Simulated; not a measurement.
## Amorphous Zr₂₀O₄₂Ti

A CHGNet melt-quench gave the starting glass, which DFT then relaxed. O atoms were pushed apart under 1.9 Å during the dynamics, to hinder bonds among them. The hot cell started wider than the set density and was brought back towards it in steps. It is the lowest in DFT energy of 2 quenches. It is a model cell: composition and starting density were chosen by hand, and all elements were melted together. No dispersion term was used.

Methods: PBE, scalar-relativistic without spin-orbit coupling; r2SCAN, scalar-relativistic without spin-orbit coupling; HSE06, scalar-relativistic without spin-orbit coupling. Geometry, pressure, stress and energy are those of the PBE run. Its sampling: a 2×2×2 Γ-centred mesh; Fermi-Dirac width 0.02 eV; no spin polarisation. Other functionals are single points at the zone centre (r2SCAN at 500 eV; exact exchange cut at the cell's faces), free to take moments where seeds were set. At PBE the levels at both edges of the gap are localised (band-tail or defect states), and the nearest spread-out levels lie 3.6 eV apart at the zone centre.

The number of atoms in the cell is 63 and the density (held, not predicted) is 5.21 g/cm^3. The volume per atom comes out as 12.86 Å³ and the pressure on a 2×2×2 Γ-centred mesh comes out as -1.65 GPa. The largest force and stress component on that mesh (the relaxation ran on the zone centre alone) is 0.07 eV/Å and 1.7 GPa and the energy relative to monoclinic ZrO2 + anatase TiO2 (lowest mix at this level among the phases computed, not always the ambient ones) comes out as 0.157 eV/atom. The gap between localised states on a 2×2×2 Γ-centred mesh (PBE) is 3.15 eV, the gap between localised states at the zone centre (PBE) comes out as 3.17 eV and the gap between localised states at the zone centre (r2SCAN) comes out as 3.55 eV. The gap between localised states at the zone centre (HSE06) is 4.74 eV.

Cut-offs for bonds: Zr-Zr 3.41 Å, Zr-O 2.80 Å, Zr-Ti 3.27 Å, O-O 1.58 Å, O-Ti 2.49 Å, Ti-Ti 3.12 Å. Two cations that share two anions don't count as bonded, nor two that share one unless they lie closer than Zr-Zr 3.32 Å, Zr-Ti 3.18 Å, Ti-Ti 3.04 Å.

```yaml
Mean coordination of Zr by anions: 6.55 (9 with 6, 11 with 7)
Mean coordination of O: 3.24 (4 with 2, 24 with 3, 14 with 4)
Mean coordination of Ti by anions: 5.00 (1 with 5)
Mean Zr-O bond: 2.181 Å (spread 0.145 Å, 131 counted)
Mean O-Ti bond: 1.931 Å (spread 0.080 Å, 5 counted)
```

Its density started from a set value of 5.21 g/cm³. The quench (nominally 300 K/ps over its main leg) was far faster than any real one, so the model tends to hold more defects than a real film. A cell of this size samples the disorder only roughly. The volume was held where the preparation left it and the shape relaxed, at a PBE pressure of -1.7 GPa (tension). Stress components on the final sampling reach 1.7 GPa.
